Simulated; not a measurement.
# Input and output of a self-consistent single point for the (001) slab of Cl (cut from a parent of space group no. 64; 16 atoms in the cell) (unnamed code)

Method: PBEsol, PAW files made with PBE (plane waves; the unnamed code).

This input was run:

Unnamed-code input:
```yaml
# Cl
crystal:
  lattice:
    - [4.561536, 0.000000, 0.000000]
    - [0.000000, 6.353568, 0.000000]
    - [0.000000, 0.000000, 24.091600]
  atoms:
    - { symbol: Cl, position: [0.877000, 0.000000, 0.378970] }
    - { symbol: Cl, position: [0.623000, 0.000000, 0.207541] }
    - { symbol: Cl, position: [0.377000, 0.000000, 0.278172] }
    - { symbol: Cl, position: [0.123000, 0.000000, 0.449601] }
    - { symbol: Cl, position: [0.377000, 0.500000, 0.378970] }
    - { symbol: Cl, position: [0.123000, 0.500000, 0.207541] }
    - { symbol: Cl, position: [0.877000, 0.500000, 0.278172] }
    - { symbol: Cl, position: [0.623000, 0.500000, 0.449601] }
    - { symbol: Cl, position: [0.877000, 0.000000, 0.721828] }
    - { symbol: Cl, position: [0.623000, 0.000000, 0.550399] }
    - { symbol: Cl, position: [0.377000, 0.000000, 0.621030] }
    - { symbol: Cl, position: [0.123000, 0.000000, 0.792459] }
    - { symbol: Cl, position: [0.377000, 0.500000, 0.721828] }
    - { symbol: Cl, position: [0.123000, 0.500000, 0.550399] }
    - { symbol: Cl, position: [0.877000, 0.500000, 0.621030] }
    - { symbol: Cl, position: [0.623000, 0.500000, 0.792459] }
kpoints:
  mp_grid: { grid: [4, 3, 1] }
hamiltonian:
  xc: pbesol
  pseudopotentials: { paw: { folder: ./paw }, kind: paw }
scf:
  occupations: { method: methfessel_paxton, width: 0.05 }
output:
  forces: true
  eigenvalues: true
  stress: true
```

Output, abridged:

```
WARN basis.ecutwfc = 420 eV, the default
WARN dft: RAYON_NUM_THREADS=1 ignored (pool sized by the plan → 1); use --threads N
Pseudopotentials: kind: paw
Pseudopotential: Cl, paw, valence charge 7
Crystal: 16 atoms, lattice volume = 698.223 Å³
Basis set: ecut = 420 eV, 13687 PW (Γ), exchange–correlation on 64×90×324 points (8 copies of the dense FFT grid, shifted against one another)
Bands: 72, of which v1, the nominal top of the filled ones, is band 56 counted from 1 (55 counted from 0)
Symmetry: 8 space group operations
Space group: Aem2 (ITA 39), of the structure as read, at distance tolerance 8.9e-5 Å
k-points: 6 of 12 (time reversal used)
PAW frozen core: Cl, regenerated for the run's functional, and the local potential with it
Initial density: superposition of atomic densities (neutral atoms: chi_scale 0, normalization atom)
Initial wavefunctions: pseudopotential atomic-orbital guess
Eigensolver: davidson
Functional: x = pbesol(κ = 0.804, μ = 0.12345679012345678), c = pbesol(β = 0.046)
SCF iter   1: F=—  HF=-16974.627908 eV  |F-HF|=—  |Δ(HF+E_count)|=         —  Δρ=3.95e-2  dr2=5.93e0  ethr=3.10e-3  ⟨swp⟩=10.7  Hψ=2282  notcnv=0  defer=3
all-band conjugate gradients solve this SCF's bands
preconditioner: auto → Resta (q_TF=auto, 2.011 Å⁻¹)
SCF iter   2: F=—  HF=-16972.763392 eV  |F-HF|=—  |Δ(HF+E_count)|=    1.86e0  S|Δr|=    0.00e0  Δρ=1.85e-2  dr2=1.34e0  ethr=3.10e-3  ⟨swp⟩=4.0  Hψ=829  notcnv=0  defer=22
SCF iter   3: F=—  HF=-16972.247979 eV  |F-HF|=—  |Δ(HF+E_count)|=   5.15e-1  S|Δr|=    0.00e0  Δρ=1.96e-3  dr2=2.72e-2  ethr=1.19e-3  ⟨swp⟩=2.2  Hψ=772  notcnv=0  defer=47
SCF iter   4: F=—  HF=-16972.243960 eV  |F-HF|=—  |Δ(HF+E_count)|=   4.02e-3  S|Δr|=    0.00e0  Δρ=6.49e-4  dr2=3.08e-3  ethr=2.43e-5  ⟨swp⟩=2.8  Hψ=959  notcnv=0  defer=48
SCF iter   5: F=—  HF=-16972.245529 eV  |F-HF|=—  |Δ(HF+E_count)|=   1.57e-3  S|Δr|=    0.00e0  Δρ=3.72e-4  dr2=2.26e-3  ethr=2.75e-6  ⟨swp⟩=2.2  Hψ=672  notcnv=0  defer=48
SCF iter   6: F=—  HF=-16972.245234 eV  |F-HF|=—  |Δ(HF+E_count)|=   2.95e-4  S|Δr|=    0.00e0  Δρ=8.13e-5  dr2=4.48e-5  ethr=2.02e-6  ⟨swp⟩=2.2  Hψ=498  notcnv=0  defer=48
SCF iter   7: F=—  HF=-16972.245636 eV  |F-HF|=—  |Δ(HF+E_count)|=   4.02e-4  S|Δr|=    0.00e0  Δρ=2.12e-5  dr2=4.92e-6  ethr=4.00e-8  ⟨swp⟩=3.7  Hψ=940  notcnv=0  defer=48
SCF iter   8: F=—  HF=-16972.245637 eV  |F-HF|=—  |Δ(HF+E_count)|=   7.14e-7  S|Δr|=    0.00e0  Δρ=8.91e-6  dr2=9.30e-7  ethr=4.40e-9  ⟨swp⟩=2.0  Hψ=624  notcnv=0  defer=48
SCF iter   9: F=—  HF=-16972.245637 eV  |F-HF|=—  |Δ(HF+E_count)|=   1.06e-7  S|Δr|=    0.00e0  Δρ=3.76e-6  dr2=1.93e-7  ethr=8.30e-10  ⟨swp⟩=2.0  Hψ=626  notcnv=0  defer=48
SCF iter  10: F=-16972.245637 eV  HF=-16972.245637 eV  |F-HF|=3.06e-9  |Δ(HF+E_count)|=   2.23e-9  S|Δr|=    0.00e0  Δρ=8.13e-7  dr2=6.06e-9  ethr=8.93e-11  ⟨swp⟩=20.3  Hψ=2667  notcnv=0
SCF 1 converged in 10 iterations: F = -16972.245637 eV  dr2 = 6.06e-9
SCF converged after 10 iterations
Stability not checked (fill_not_monotonic)
Free energy (F): -16972.245637 eV
Harris-Foulkes:  -16972.245637 eV  (|F-HF|=3.06e-9)
Internal energy: -16972.245637 eV  (E = F + TS)
E sigma→0 (E₀):  -16972.245637 eV
Fermi energy:    -0.933890 eV
Step filling:    the computed levels leave a gap of 2.3405 eV = 46.8 smearing widths
--- Per-component energies (eV) ---
  E_band       = -864.827548
  E_kinetic    = 2411.544249
  E_local      = -20830.619825  (includes V_loc(G=0)·N_el)
  E_nonlocal   = 507.947122
  E_hartree    = 9460.940149
  E_xc         = -1681.052678
  E_vxc        = -1827.624459  (∫ρ·V_xc dr)
  E_paw        = -10262.029120  (= ΣΔE_a)
  E_vpaw       = -47.954810  (= ΣTr[D̂ρ^β])
  E_aug_tail   = 0.001812  (compensation charges beyond the density's cutoff)
  E_ewald      = 3419.767737
  E_core_change = 1.254915  (= ΣΔE_core)
  E_smearing   = 0.000000  (= −TS)
  E_closure    = -0.000000  (closes the sum)
  Σ components = -16972.245637   (vs F -16972.245637, Δ=0.00e0)
--- Forces (eV/Å), atoms counted from 1 ---
  atom   1  Cl     0.32057154    -0.00000000     0.35659299
  atom   2  Cl    -0.41682024    -0.00000000     0.62770057
  atom   3  Cl     0.41390733     0.00000000    -0.49731628
  atom   4  Cl    -0.31765393     0.00000000    -0.36403139
  atom   5  Cl     0.32057154     0.00000000     0.35659299
  atom   6  Cl    -0.41682024    -0.00000000     0.62770057
  atom   7  Cl     0.41390733     0.00000000    -0.49731628
  atom   8  Cl    -0.31765393    -0.00000000    -0.36403139
  atom   9  Cl     0.41390733    -0.00000000     0.49731628
  atom  10  Cl    -0.31765393     0.00000000     0.36403139
  atom  11  Cl     0.32057154     0.00000000    -0.35659299
  atom  12  Cl    -0.41682024     0.00000000    -0.62770057
  atom  13  Cl     0.41390733    -0.00000000     0.49731628
  atom  14  Cl    -0.31765393    -0.00000000     0.36403139
  atom  15  Cl     0.32057154     0.00000000    -0.35659299
  atom  16  Cl    -0.41682024     0.00000000    -0.62770057
  max |Σ_I F_I| component: 1.88e-5 eV/Å
--- Stress (GPa, compression-positive) ---
       -1.178516       0.000000       0.000000
        0.000000       0.056448       0.000000
        0.000000       0.000000      -2.168626
  P = ⅓ Tr σ = -1.0969 GPa (-10.969 kbar)
  The stress holds the Pulay correction. Without it, at fixed plane waves, as pw.x and ABINIT print it: P = -1.1011 GPa
--- Band table (eV; the first three rows and the last of 6) ---
  k-point 0: bands = ["-18.4580", "-18.3870", "-18.3115", "-18.2780", "-18.2525", "-18.1973", "-18.1383", "-18.1195", "-14.6233", "-14.4726", "-14.4644", "-14.3616", "-14.2933", "-14.2480", "-14.1823", "-14.1790", "-7.2485", "-7.0818", "-7.0389", [...]
  k-point 1: bands = ["-18.4080", "-18.3406", "-18.3053", "-18.2692", "-18.2457", "-18.2392", "-18.1826", "-18.1600", "-14.5861", "-14.5108", "-14.4388", "-14.3874", "-14.2819", "-14.2593", "-14.1814", "-14.1797", "-7.2190", "-7.1410", "-7.0288", [...]
  k-point 2: bands = ["-18.3950", "-18.3364", "-18.2741", "-18.2526", "-18.2401", "-18.2004", "-18.1528", "-18.1453", "-14.5793", "-14.4541", "-14.4538", "-14.3774", "-14.3234", "-14.3014", "-14.2690", "-14.2439", "-7.2355", "-7.0587", "-7.0401", [...]
  k-point 5: bands = ["-18.2602", "-18.2602", "-18.2514", "-18.2514", "-18.2054", "-18.2054", "-18.2054", "-18.2054", "-14.4404", "-14.4404", "-14.4180", "-14.4180", "-14.3701", "-14.3701", "-14.3688", "-14.3688", "-7.0682", "-7.0682", "-6.9868", [...]
```

The run converged in 10 iterations.

The starting cell has typed, rounded lattice constants, without a prior relaxation at this level. The slab is cut from that crystal, and its faces are unrelaxed. Its lattice was rescaled in the plane by a random factor within 2.5 % of one. The cut runs between Cl₂ molecules and leaves them whole, so the faces have no dangling bonds, and the run without spin polarisation suits these closed shells. The stress and pressure are averaged over the whole cell, vacuum included.
